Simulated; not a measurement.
Ge, thickness series

Base system: Ge in the diamond structure (space group Fd-3m, No. 227; a = 5.7001 Å).

Free-standing (001) slabs without surface reconstruction, one atomic plane per layer, with 15 Å of vacuum; in-plane cell relaxed. The 1- and 2-layer slabs contract in plane into structures unlike diamond-type Ge; the 2-layer cell is rectangular, with b = 3.705 Å.

Computed with PBE-D3(BJ) (PAW, without spin-orbit coupling).

Notes on the quantities. excess energy per area of both faces: slab less bulk energy over the slab's own relaxed area; for such thin slabs, not twice the surface energy of bulk Ge (uncertain by up to 0.03 J/m²); layer's space group: with vacuum.

```json
[
 {"variant": "base", "excess energy per area of both faces": "–", "in-plane lattice parameter a": "4.031 Å", "layer's space group": "–", "shortest interatomic distance": "2.468 Å"},
 {"variant": "1 layer", "excess energy per area of both faces": "2.10 J/m²", "in-plane lattice parameter a": "2.586 Å", "layer's space group": "P4/mmm (No. 123)", "shortest interatomic distance": "2.586 Å"},
 {"variant": "2 layers", "excess energy per area of both faces": "1.98 J/m²", "in-plane lattice parameter a": "2.578 Å", "layer's space group": "Pmma (No. 51)", "shortest interatomic distance": "2.553 Å"},
 {"variant": "3 layers", "excess energy per area of both faces": "2.77 J/m²", "in-plane lattice parameter a": "3.884 Å", "layer's space group": "P-4m2 (No. 115)", "shortest interatomic distance": "2.437 Å"}
]
```

Slab and bulk use different k-meshes, which limits the precision of the excess energy. Relaxations keep the symmetry of their start, so a distortion to a lower symmetry, such as a surface reconstruction, is not found. The base started in C2/m and relaxed to Fd-3m at this level.
